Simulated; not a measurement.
Starting geometry of a relaxation of a model of amorphous Si57N76 on silicon (001), as a machine-learned potential (CHGNet) left it. It is a model cell: composition and starting density were chosen by hand.

```
CELL_PARAMETERS angstrom
     10.94000     0.00000     0.00000
      0.00000    10.94000     0.00000
      0.00000     0.00000    25.08469
ATOMIC_POSITIONS crystal
  Si 0.17823 0.09009 0.97477
  Si 0.33384 0.35742 0.01738
  Si 0.14247 0.63535 0.95041
  Si 0.34867 0.84718 0.97216
  Si 0.74686 0.12783 0.99582
  Si 0.86946 0.29171 0.02226
  Si 0.72865 0.67001 0.01417
  Si 0.99673 0.97235 0.02663
  Si 0.01963 0.20694 0.07405
  Si 0.28920 0.95783 0.07699
  Si 0.00834 0.70049 0.02684
  Si 0.22024 0.50076 0.06407
  Si 0.48471 0.24230 0.06235
  Si 0.78799 0.98734 0.06267
  Si 0.48960 0.76061 0.07066
  Si 0.75069 0.43839 0.06130
  Si 0.11927 0.36376 0.12121
  Si 0.38108 0.11420 0.12245
  Si 0.12930 0.86535 0.11945
  Si 0.37364 0.61032 0.11642
  Si 0.61324 0.35025 0.11972
  Si 0.87863 0.10628 0.12853
  Si 0.63658 0.87101 0.11879
  Si 0.84478 0.59059 0.11341
  Si 0.00585 0.97705 0.17841
  Si 0.24586 0.23495 0.17537
  Si 0.99152 0.48896 0.17201
  Si 0.25507 0.73355 0.17213
  Si 0.50973 0.98993 0.17449
  Si 0.74442 0.23400 0.17608
  Si 0.49508 0.48490 0.17311
  Si 0.74618 0.72594 0.17177
  Si 0.12382 0.10963 0.23170
  Si 0.37792 0.35250 0.22807
  Si 0.13915 0.60359 0.22638
  Si 0.37956 0.86546 0.22647
  Si 0.62894 0.10816 0.23242
  Si 0.86637 0.36329 0.22875
  Si 0.62121 0.60789 0.22880
  Si 0.88540 0.84512 0.23070
  Si 0.98598 0.23487 0.28321
  Si 0.25791 0.98694 0.28438
  Si 0.02834 0.72930 0.28309
  Si 0.26733 0.46394 0.28959
  Si 0.49757 0.23054 0.28517
  Si 0.76321 0.98063 0.28313
  Si 0.50500 0.74593 0.28085
  Si 0.73706 0.47835 0.28549
  Si 0.09631 0.37835 0.33116
  Si 0.36629 0.11923 0.34202
  Si 0.15519 0.84413 0.33740
  Si 0.37813 0.65606 0.33901
  Si 0.61833 0.35459 0.34050
  Si 0.87031 0.10497 0.34316
  Si 0.63343 0.86424 0.33336
  Si 0.98236 0.56925 0.34099
  Si 0.02451 0.98460 0.38825
  Si 0.19147 0.23939 0.38920
  Si 0.19631 0.38979 0.45757
  Si 0.30089 0.66879 0.43164
  Si 0.51422 0.00075 0.38464
  Si 0.72011 0.21062 0.39615
  Si 0.49148 0.48096 0.39168
  Si 0.78123 0.63639 0.39517
  Si 0.46572 0.19135 0.79399
  Si 0.21017 0.59406 0.82541
  Si 0.94282 0.99900 0.92894
  Si 0.11482 0.05100 0.47374
  Si 0.09581 0.78587 0.47829
  Si 0.38000 0.87268 0.78408
  Si 0.02770 0.10275 0.55483
  Si 0.78306 0.68361 0.73331
  Si 0.89649 0.14635 0.71272
  Si 0.35900 0.91341 0.48396
  Si 0.76367 0.48610 0.59573
  Si 0.86748 0.26103 0.91052
  Si 0.75859 0.24325 0.52335
  Si 0.33807 0.04504 0.83055
  Si 0.01533 0.34916 0.67569
  Si 0.12221 0.40488 0.86366
  Si 0.65894 0.02687 0.47875
  Si 0.65341 0.51565 0.74240
  Si 0.91696 0.30807 0.79335
  Si 0.11857 0.82737 0.60305
  Si 0.34407 0.40373 0.61761
  Si 0.57534 0.66939 0.66246
  Si 0.60102 0.23755 0.89424
  Si 0.79275 0.57165 0.83034
  Si 0.58039 0.28281 0.69583
  Si 0.58559 0.76554 0.94864
  Si 0.84386 0.86705 0.81812
  Si 0.38574 0.58617 0.91678
  Si 0.11976 0.16933 0.86417
  Si 0.00866 0.46578 0.48175
  Si 0.80490 0.34654 0.66400
  Si 0.06912 0.76174 0.71805
  Si 0.04075 0.52504 0.76381
  Si 0.17079 0.19098 0.74777
  Si 0.81606 0.08448 0.60840
  Si 0.51637 0.64695 0.83468
  Si 0.98361 0.61330 0.65616
  Si 0.69358 0.10780 0.78666
  Si 0.24601 0.96047 0.68539
  Si 0.39313 0.43956 0.49776
  Si 0.51833 0.61873 0.57034
  Si 0.03505 0.02067 0.67496
  Si 0.33009 0.29277 0.92845
  Si 0.67970 0.42868 0.47181
  Si 0.48889 0.08766 0.56634
  Si 0.98488 0.63728 0.43038
  Si 0.56446 0.75811 0.42855
  Si 0.42068 0.02804 0.91667
  Si 0.18355 0.25985 0.63158
  Si 0.51776 0.00202 0.69955
  Si 0.42195 0.42231 0.70095
  Si 0.78946 0.46166 0.94167
  Si 0.02517 0.59511 0.55373
  Si 0.87209 0.73306 0.92125
  Si 0.29901 0.17195 0.53172
  Si 0.41672 0.87695 0.60374
  Si 0.61516 0.85993 0.75246
  N  0.02196 0.26421 0.73964
  N  0.37544 0.94134 0.72051
  N  0.10846 0.91266 0.71607
  N  0.82800 0.18168 0.77663
  N  0.15508 0.45296 0.80023
  N  0.82979 0.58046 0.89638
  N  0.25511 0.72788 0.36722
  N  0.88364 0.17237 0.55442
  N  0.91530 0.36464 0.95836
  N  0.53128 0.65204 0.90531
  N  0.26882 0.04771 0.48713
  N  0.26068 0.78311 0.47585
  N  0.82993 0.11229 0.92483
  N  0.72018 0.94919 0.79342
  N  0.36981 0.84814 0.04059
  N  0.98755 0.28389 0.85816
  N  0.51408 0.77989 0.79624
  N  0.70997 0.56185 0.44378
  N  0.51637 0.41822 0.45564
  N  0.03820 0.49527 0.69654
  N  0.26260 0.89043 0.62125
  N  0.82404 0.56480 0.33414
  N  0.46502 0.19587 0.92299
  N  0.62883 0.13087 0.53215
  N  0.10693 0.67379 0.77588
  N  0.36156 0.59558 0.84415
  N  0.57682 0.71446 0.01755
  N  0.47251 0.73286 0.61767
  N  0.72266 0.33929 0.90175
  N  0.10719 0.71321 0.65168
  N  0.25210 0.23721 0.98324
  N  0.13499 0.55133 0.89045
  N  0.08039 0.07769 0.91524
  N  0.89497 0.87008 0.88343
  N  0.49556 0.00675 0.63139
  N  0.91842 0.71078 0.70340
  N  0.79902 0.18693 0.66029
  N  0.03674 0.91995 0.45521
  N  0.00555 0.71891 0.95658
  N  0.70087 0.37474 0.71737
  N  0.02598 0.97112 0.60817
  N  0.21902 0.28993 0.88013
  N  0.74392 0.76326 0.95722
  N  0.81266 0.71710 0.80270
  N  0.57596 0.14125 0.73251
  N  0.07145 0.75017 0.54625
  N  0.90400 0.57893 0.59820
  N  0.71535 0.51249 0.99740
  N  0.51743 0.56602 0.70869
  N  0.37184 0.49897 0.34113
  N  0.36937 0.44181 0.94761
  N  0.28873 0.52192 0.45762
  N  0.60452 0.17753 0.83271
  N  0.72346 0.39735 0.54041
  N  0.69283 0.77020 0.38681
  N  0.12067 0.58388 0.01838
  N  0.75475 0.28617 0.45560
  N  0.05601 0.83479 0.05603
  N  0.42010 0.49627 0.56163
  N  0.89654 0.47071 0.79401
  N  0.29020 0.98900 0.95519
  N  0.67196 0.76912 0.70151
  N  0.28943 0.70333 0.94638
  N  0.09325 0.12128 0.41131
  N  0.86207 0.67607 0.05349
  N  0.64635 0.58962 0.60882
  N  0.49110 0.89096 0.94045
  N  0.30138 0.31250 0.50038
  N  0.18769 0.11586 0.68350
  N  0.46251 0.65012 0.40463
  N  0.63456 0.54068 0.81293
  N  0.16071 0.18132 0.57387
  N  0.61734 0.09476 0.41851
  N  0.44513 0.92605 0.54079
  N  0.46845 0.89393 0.43262
  N  0.15619 0.10335 0.80495
```

All values below come from PBE, scalar-relativistic without spin-orbit coupling (plane waves to 420 eV, PAW). Sampling: the zone centre alone; Fermi-Dirac width 0.05 eV; no spin polarisation. The cell may change along c alone.

Cut-offs for bonds: Si-Si 2.60 Å, Si-N 2.14 Å, N-N 1.70 Å. Two cations that share two anions don't count as bonded, nor two that share one unless they lie closer than Si-Si 2.38 Å.

What does the relaxation do?

The energy falls by 68 meV/atom in 34 steps, and the largest force component goes from 2.32 to 0.029 eV/Å. The calculation finished and met its thresholds. The volume changes by -0.8 %, to 2977.9 Å³ (the energy change holds a step of up to some meV/atom where a fresh plane-wave basis is taken at the new cell). Stress components of up to 3.1 GPa stay. Mean coordination at one set of cut-offs (Si counts both Si and N neighbours; crystal and film together): Si 3.78 to 3.88, N 3.04 to 3.05. A later run seeded with moments kept them and lay lower, so this end isn't the lowest state found.

Which 12 atoms move most, and how (Å, apart from the cell's own change and a common shift)?


```json
[
 {"atom": "Si96", "dx": "-0.47", "dy": "0.35", "dz": "0.89"},
 {"atom": "Si5", "dx": "-0.80", "dy": "0.36", "dz": "0.27"},
 {"atom": "Si111", "dx": "0.32", "dy": "-0.73", "dz": "0.42"},
 {"atom": "Si81", "dx": "-0.36", "dy": "-0.69", "dz": "-0.26"},
 {"atom": "N151", "dx": "-0.10", "dy": "-0.25", "dz": "-0.74"},
 {"atom": "N145", "dx": "0.13", "dy": "0.21", "dz": "0.74"},
 {"atom": "Si85", "dx": "-0.45", "dy": "0.61", "dz": "-0.18"},
 {"atom": "Si87", "dx": "0.40", "dy": "-0.47", "dz": "0.38"},
 {"atom": "Si99", "dx": "-0.56", "dy": "-0.12", "dz": "-0.09"},
 {"atom": "Si8", "dx": "-0.51", "dy": "-0.01", "dz": "-0.05"},
 {"atom": "N174", "dx": "0.08", "dy": "-0.40", "dz": "0.25"},
 {"atom": "N167", "dx": "-0.15", "dy": "0.31", "dz": "-0.27"}
]
```
